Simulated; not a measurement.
# BeS, response to strain

Consider BeS in the zinc blende structure (space group F-43m, No. 216).

```yaml
crystal:
  lattice:
    - [0.00000, 2.43784, 2.43784]
    - [2.43784, 0.00000, 2.43784]
    - [2.43784, 2.43784, 0.00000]
  atoms:
    - { symbol: S, position: [0.75000, 0.75000, 0.75000] }
    - { symbol: Be, position: [0.00000, 0.00000, 0.00000] }
```

Cartesian axes are those of the cell as printed.

Strains are applied to the cell and any free atomic positions relax; under biaxial strain the out-of-plane vector relaxes too; under stress the whole cell relaxes.

Calculations: PBE (PAW; 420 eV plane waves; no spin-orbit coupling), earlier PAW set.

Candidates:
(a) biaxial strain −4.70 %, plane normal [001], relaxed out of plane
(b) strain tensor (xx, yy, zz, yz, xz, xy) = (+0.53, +0.75, −0.02, +0.44, +2.28, +0.09) %
(c) uniaxial stress, 8 GPa compression along z
(d) uniaxial strain ε_xx = −1.09 %
(e) tensor shear ε_xy = −2.97 %

Notes on the quantities. energy relative to the base: free energy F.

Order them by energy relative to the base, highest first.

(a) biaxial strain −4.70 %, plane normal [001], relaxed out of plane (+38 meV/atom), (c) uniaxial stress, 8 GPa compression along z (+28 meV/atom), (e) tensor shear ε_xy = −2.97 % (+13 meV/atom), (b) strain tensor (xx, yy, zz, yz, xz, xy) = (+0.53, +0.75, −0.02, +0.44, +2.28, +0.09) % (+8.7 meV/atom), (d) uniaxial strain ε_xx = −1.09 % (+0.9 meV/atom)

Stability under load was not tested beyond the relaxation.
